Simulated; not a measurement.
The parent structure is BeS in the zinc blende structure (space group F-43m, No. 216; a = 4.8761 Å). Axes: x, y, z lie along the cube axes.

Computed with DFT with PBE, PAW potentials and a 420 eV plane-wave cutoff, no SOC.

Strains are applied to the cell and any free atomic positions relax.

One change was made to it. Results:

```json
[
 {"quantity": "shortest interatomic distance", "base": "2.111 Å", "after": "2.108 Å"},
 {"quantity": "smallest direct gap", "base": "5.61 eV", "after": "5.62 eV"},
 {"quantity": "valence-band top at Γ (three highest levels, from the VBM)", "base": "0.00, 0.00, 0.00 eV", "after": "0.00, -0.03, -0.03 eV"},
 {"quantity": "pressure (mean of the normal stresses, compression positive)", "base": "0.00 GPa", "after": "0.47 GPa"}
]
```

**Question.** What was done to the base?
A. uniaxial strain ε_zz = +2.50 %
B. uniaxial strain ε_zz = +3.00 %
C. uniaxial strain ε_zz = −1.00 %
D. uniaxial strain ε_zz = −0.50 %

**Answer.** D, uniaxial strain ε_zz = −0.50 %. For comparison, the valence-band top at Γ in the other runs: uniaxial strain ε_zz = −1.00 % gives 0.00, -0.05, -0.05 eV; uniaxial strain ε_zz = +2.50 % gives 0.00, 0.00, -0.13 eV; uniaxial strain ε_zz = +3.00 % gives 0.00, 0.00, -0.16 eV.

No phonon test of stability was made.
